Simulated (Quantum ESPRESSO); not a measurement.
# Quantum ESPRESSO run on Ti₃Zn (I4/mmm, 4 atoms in the cell): self-consistent single point

Method: PBEsol, PseudoDojo standard norm-conserving (PBESOL) pseudopotentials (plane waves; Quantum ESPRESSO).

This input was run:

```fortran
&control
 calculation = 'scf'
 prefix = 'Ti3Zn'
 outdir = './work'
 pseudo_dir = './'
 tprnfor = .true.
 tstress = .true.
/
&system
 ibrav = 0
 nat = 4
 ntyp = 2
 ecutwfc = 85
 occupations = 'smearing'
 smearing = 'fermi-dirac'
 degauss = 0.0073499
 nspin = 2
 starting_magnetization(1) = 0.083
/
&electrons
 conv_thr = 1.0d-10
 mixing_beta = 0.3
/
ATOMIC_SPECIES
Ti    47.8670  Ti.upf
Zn    65.3800  Zn.upf
ATOMIC_POSITIONS crystal
Ti    0.75000000    0.25000000    0.50000000
Ti    0.25000000    0.75000000    0.50000000
Ti    0.50000000    0.50000000    0.00000000
Zn    0.00000000    0.00000000    0.00000000
K_POINTS automatic
6 6 6  0 0 0
CELL_PARAMETERS angstrom
  -1.94369200     1.94369200     4.14948600
   1.94369200    -1.94369200     4.14948600
   1.94369200     1.94369200    -4.14948600
```

The program printed (abridged):

```
     Message from routine setup:
     using ibrav=0 with symmetry is DISCOURAGED, use correct ibrav instead
     G-vector sticks info
     --------------------
     sticks:   dense  smooth     PW     G-vecs:    dense   smooth      PW
     Sum        2209    2209    723                44795    44795    8299

     bravais-lattice index     =            0
     lattice parameter (alat)  =       9.4058  a.u.
     unit-cell volume          =     423.1612 (a.u.)^3
     number of atoms/cell      =            4
     number of atomic types    =            2
     number of electrons       =        56.00
     number of Kohn-Sham states=           34
     kinetic-energy cutoff     =      85.0000  Ry
     charge density cutoff     =     340.0000  Ry
     scf convergence threshold =      1.0E-10
     mixing beta               =       0.3000
     number of iterations used =            8  plain     mixing
     Exchange-correlation= PBESOL
                           (   1   4  10   8   0   0   0)

     crystal axes: (cart. coord. in units of alat)
               a(1) = (  -0.390507   0.390507   0.833672 )
               a(2) = (   0.390507  -0.390507   0.833672 )
               a(3) = (   0.390507   0.390507  -0.833672 )

     reciprocal axes: (cart. coord. in units 2 pi/alat)
               b(1) = (  0.000000  1.280388  0.599756 )
               b(2) = (  1.280388  0.000000  0.599756 )
               b(3) = (  1.280388  1.280388  0.000000 )

     ./Ti.upf
     Pseudo is Norm-conserving + core correction, Zval = 12.0
     Using radial grid of 1586 points,  6 beta functions with:

     ./Zn.upf
     Pseudo is Norm-conserving + core correction, Zval = 20.0
     Using radial grid of 1312 points,  6 beta functions with:

     atomic species   valence    mass     pseudopotential
     Ti               12.00    47.86700     Ti( 1.00)
     Zn               20.00    65.38000     Zn( 1.00)

     Starting magnetic structure
     atomic species   magnetization
     Ti              0.083
     Zn              0.000

     16 Sym. Ops., with inversion, found

   Cartesian axes

     site n.     atom                  positions (alat units)
         1        Ti     tau(   1) = (  -0.0000000   0.3905066   0.4168360  )
         2        Ti     tau(   2) = (   0.3905066  -0.0000000   0.4168360  )
         3        Ti     tau(   3) = (   0.0000000   0.0000000   0.8336721  )
         4        Zn     tau(   4) = (   0.0000000   0.0000000   0.0000000  )

     number of k points=    30  Fermi-Dirac smearing, width (Ry)=  0.0073
                       cart. coord. in units 2pi/alat
        k(    1) = (   0.0000000   0.0000000   0.0000000), wk =   0.0046296
        k(    2) = (   0.2133980   0.2133980   0.0000000), wk =   0.0185185
        k(    3) = (   0.4267960   0.4267960   0.0000000), wk =   0.0185185
   [... 27 lines left out ...]

     Dense  grid:    44795 G-vectors     FFT dimensions: (  60,  60,  60)

     Initial potential from superposition of free atoms

     starting charge      55.9954, renormalised to      56.0000

     Self-consistent Calculation

     iteration #  1     ecut=    85.00 Ry     beta= 0.30
     Davidson diagonalization with overlap
     ethr =  1.00E-02,  avg # of iterations =  3.1

     Threshold (ethr) on eigenvalues was too large:
     Diagonalizing with lowered threshold

     Davidson diagonalization with overlap
     ethr =  6.28E-04,  avg # of iterations =  3.7

     total energy              =    -773.59588227 Ry
     estimated scf accuracy    <       0.35391653 Ry

     total magnetization       =     1.25 Bohr mag/cell
     absolute magnetization    =     1.27 Bohr mag/cell

     iteration #  2     ecut=    85.00 Ry     beta= 0.30
     Davidson diagonalization with overlap
     ethr =  6.32E-04,  avg # of iterations =  2.5

     total energy              =    -773.64538884 Ry
     estimated scf accuracy    <       0.12325194 Ry

     total magnetization       =     1.04 Bohr mag/cell
     absolute magnetization    =     1.08 Bohr mag/cell

     iteration #  3     ecut=    85.00 Ry     beta= 0.30
     Davidson diagonalization with overlap
     ethr =  2.20E-04,  avg # of iterations =  3.1

     total energy              =    -773.66232255 Ry
     estimated scf accuracy    <       0.08713379 Ry

     total magnetization       =     0.99 Bohr mag/cell
     absolute magnetization    =     1.01 Bohr mag/cell

   [... 21 blocks of this kind left out ...]

     iteration # 25     ecut=    85.00 Ry     beta= 0.30
     Davidson diagonalization with overlap
     ethr =  4.80E-13,  avg # of iterations =  5.5

     total energy              =    -773.68019753 Ry
     estimated scf accuracy    <          2.8E-10 Ry

     total magnetization       =    -0.00 Bohr mag/cell
     absolute magnetization    =     0.00 Bohr mag/cell

     iteration # 26     ecut=    85.00 Ry     beta= 0.30
     Davidson diagonalization with overlap
     ethr =  4.80E-13,  avg # of iterations =  4.3

     Magnetic moment per site  (integrated on atomic sphere of radius R)
     atom   1 (R=0.228)  charge= 10.3401  magn= -0.0000
     atom   2 (R=0.228)  charge= 10.3401  magn= -0.0000
     atom   3 (R=0.228)  charge= 10.3178  magn=  0.0000
     atom   4 (R=0.228)  charge= 19.0544  magn=  0.0000

     End of self-consistent calculation

 ------ SPIN UP ------------

          k = 0.0000 0.0000 0.0000 (  5599 PWs)   bands (ev):

  -110.9481 -65.2540 -65.2504 -65.2504 -41.8294 -41.6738 -41.6042 -18.4261
   -18.3247 -18.3247 -18.1829 -18.1829 -18.0429 -17.8166 -17.7804 -17.7804
     7.0459   7.7005   7.7162   7.7239   7.8141   7.8141  12.3244  12.3509
    13.5410  13.6942  13.6942  14.6796  14.9941  14.9941  15.9404  16.5833
    16.6964  16.8170

          k = 0.2134 0.2134 0.0000 (  5605 PWs)   bands (ev):

  -110.9481 -65.2540 -65.2504 -65.2504 -41.8082 -41.6746 -41.6238 -18.4470
   -18.2932 -18.2556 -18.1925 -18.1840 -17.9870 -17.9328 -17.8308 -17.7705
     7.6144   7.7628   7.7692   7.7860   7.7963   7.8188  12.4608  12.7486
    12.9600  13.7448  13.9158  14.5694  14.8193  14.9389  15.0430  16.5218
    16.6878  16.8933

   [... 28 blocks of this kind left out ...]

 ------ SPIN DOWN ----------

          k = 0.0000 0.0000 0.0000 (  5599 PWs)   bands (ev):

  -110.9481 -65.2540 -65.2504 -65.2504 -41.8294 -41.6738 -41.6043 -18.4261
   -18.3248 -18.3248 -18.1828 -18.1828 -18.0429 -17.8166 -17.7804 -17.7804
     7.0459   7.7005   7.7162   7.7239   7.8141   7.8141  12.3244  12.3508
    13.5409  13.6942  13.6942  14.6796  14.9942  14.9942  15.9404  16.5833
    16.6964  16.8170

          k = 0.2134 0.2134 0.0000 (  5605 PWs)   bands (ev):

  -110.9481 -65.2540 -65.2504 -65.2504 -41.8082 -41.6746 -41.6238 -18.4471
   -18.2932 -18.2556 -18.1924 -18.1840 -17.9870 -17.9328 -17.8308 -17.7705
     7.6144   7.7628   7.7692   7.7860   7.7963   7.8188  12.4608  12.7486
    12.9600  13.7448  13.9158  14.5694  14.8193  14.9389  15.0430  16.5218
    16.6878  16.8933

   [... 28 blocks of this kind left out ...]

     the Fermi energy is    14.4751 ev

!    total energy              =    -773.68019754 Ry
     estimated scf accuracy    <          1.8E-11 Ry
     smearing contrib. (-TS)   =      -0.00977446 Ry
     internal energy E=F+TS    =    -773.67042307 Ry

     The total energy is F=E-TS. E is the sum of the following terms:
     one-electron contribution =    -407.73101098 Ry
     hartree contribution      =     223.78006425 Ry
     xc contribution           =     -96.42721591 Ry
     ewald contribution        =    -493.29226044 Ry

     total magnetization       =    -0.00 Bohr mag/cell
     absolute magnetization    =     0.00 Bohr mag/cell

     convergence has been achieved in  26 iterations

     Forces acting on atoms (cartesian axes, Ry/au):

     atom    1 type  1   force =     0.00000000    0.00000000    0.00000000
   [... zero for the other atoms too ...]

     Total force =     0.000000     Total SCF correction =     0.000000

          total   stress  (Ry/bohr**3)                   (kbar)     P=       -5.49
  -0.00001095   0.00000000  -0.00000000           -1.61        0.00       -0.00
  -0.00000000  -0.00001095  -0.00000000           -0.00       -1.61       -0.00
  -0.00000000  -0.00000000  -0.00009013           -0.00       -0.00      -13.26

   JOB DONE.
```

The run converged in 26 iterations.

The starting cell comes from a database of computed structures (which also holds hypothetical and non-ambient phases and stackings), without a prior relaxation at this level. Its lattice was rescaled by a random factor within 2.5 % of one. The starting moments vanished: the run ended non-magnetic.

Cost on one core of a shared machine: roughly 10 min.
